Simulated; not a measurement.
**What Fe → Rh does to Fe**

Base system: Fe in the hcp (Mg type) structure (space group P6_3/mmc, No. 194; a = 2.429 Å, c = 3.842 Å; non-magnetic; a cell from a computed database, its experimental status unchecked).

One thing is altered: every Fe is replaced by Rh; the structure is relaxed again.

The values are results of Kohn–Sham DFT with the PBEsol functional, run with PAW and 420 eV plane waves, spin-orbit coupling left out, not measurements. Γ-centred 20×20×11 mesh, Fermi–Dirac width 0.05 eV, for the changed cell.

The density grows by 3.16 g/cm³, from 9.45 g/cm³ to 12.61 g/cm³ and the lattice parameter a grows by 0.2586 Å (2.429 Å → 2.687 Å). The c/a ratio rises by 0.031 to 1.613 and the space group stays P6_3/mmc (No. 194). The shortest interatomic distance rises by 0.287 Å to 2.665 Å and the band gap is still zero.

Final structure:

```
CELL_PARAMETERS angstrom
      2.68746     0.00000     0.00000
     -1.34373     2.32741     0.00000
      0.00000     0.00000     4.33426
ATOMIC_POSITIONS crystal
  Rh 0.33333 0.66667 0.25000
  Rh 0.66667 0.33333 0.75000
```

No phonon test of stability was made. For Rh in this form, whether it has been made was not checked. Seeded moments were not kept for the base. The final runs are not spin-polarised. Rh lies near a magnetic instability that expansion can trigger; it was not tested. Rh has a high density of states at the Fermi level and may be magnetic at this level. This is not the structure that Rh has at room temperature and ambient pressure. This is not the structure that Fe has at room temperature and ambient pressure.
